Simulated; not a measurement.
We look at the energy of one form of C over another. The value is E(A) − E(B), in meV per atom.

A: C (lonsdaleite, P6₃/mmc), 4 atoms in the cell, k-point mesh 18×18×8 on the run's own vectors.
```yaml
crystal:
  lattice:
    - [2.50120, 0.00000, 0.00000]
    - [-1.25060, 2.16610, 0.00000]
    - [0.00000, 0.00000, 4.16333]
  atoms:
    - { symbol: C, position: [0.33333, 0.66667, 0.56277] }
    - { symbol: C, position: [0.33333, 0.66667, 0.93723] }
    - { symbol: C, position: [0.66667, 0.33333, 0.06277] }
    - { symbol: C, position: [0.66667, 0.33333, 0.43723] }
```

B: C (graphite, P6₃/mmc), 4 atoms in the cell, k-point mesh 18×18×6 on the run's own vectors.
```
C
1.0
    2.46501     0.00000     0.00000
   -1.23251     2.13476     0.00000
    0.00000     0.00000     6.74110
C
4
Direct
  0.00000   0.00000   0.25000
  0.00000   0.00000   0.75000
  0.33333   0.66667   0.25000
  0.66667   0.33333   0.75000
```

Computed with an electronic-structure code (plane waves, PAW), its PAW set soft_1, cutoff 420 eV, 500 eV for r2SCAN. The structures are at rest with PBE+D3(BJ); other levels are single points on them. Neutral cells; Fermi-Dirac smearing of at most 0.05 eV in the solids, energies taken to zero width. The lattices are those relaxed with PBE+D3(BJ), so at other levels the solids can be strained, which can shift the values either way. A dispersion term (D3(BJ), or D4 for r2SCAN) was computed beside these levels and is taken off wherever the name lacks it. Static lattices, no vibrational contributions.

Q: What value does PBE give?

A: 148 meV/atom for A less B, so C (graphite, P6₃/mmc) (B) lies lower.

Q: How does the value move with the functional?

A: 
```tsv
Functional	value (meV/atom)	less PBE
PBE+D3(BJ)	111	-37
r2SCAN	138	-10
r2SCAN+D4	125	-23
```

The levels span 37 meV/atom, from PBE+D3(BJ) (111) to PBE (148).

The program is a code for electronic structure.
